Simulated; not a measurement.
## PbO2: response to strain

The reference is PbO$_{2}$ in the rutile structure (space group P4_2/mnm, No. 136; a = 4.9983 Å, c = 3.4115 Å). Axes: x, y, z lie along a, b, c of the conventional cell.

Strains are applied to the cell and any free atomic positions relax; under biaxial strain the out-of-plane vector relaxes too.

Calculations: unnamed code, PBEsol, PAW, cutoff 420 eV, scalar-relativistic without spin-orbit coupling.

Notes on the quantities. pressure: mean of the normal stresses, compression positive.

| change | pressure | shortest interatomic distance |
|---|---|---|
| base | 0.0 GPa | 4.109 bohr |
| biaxial strain +0.60 %, plane normal [001], relaxed out of plane | -0.6 GPa | 4.119 bohr |
| biaxial strain +1.20 %, plane normal [001], relaxed out of plane | -1.2 GPa | 4.115 bohr |
| biaxial strain +1.80 %, plane normal [001], relaxed out of plane | -1.7 GPa | 4.112 bohr |
| biaxial strain +2.40 %, plane normal [001], relaxed out of plane | -2.3 GPa | 4.110 bohr |
| biaxial strain +3.00 %, plane normal [001], relaxed out of plane | -2.8 GPa | 4.107 bohr |

The mesh was chosen for an insulator and is coarse for the gapless case. Stability against distortions was not tested. All final runs are without spin polarisation.
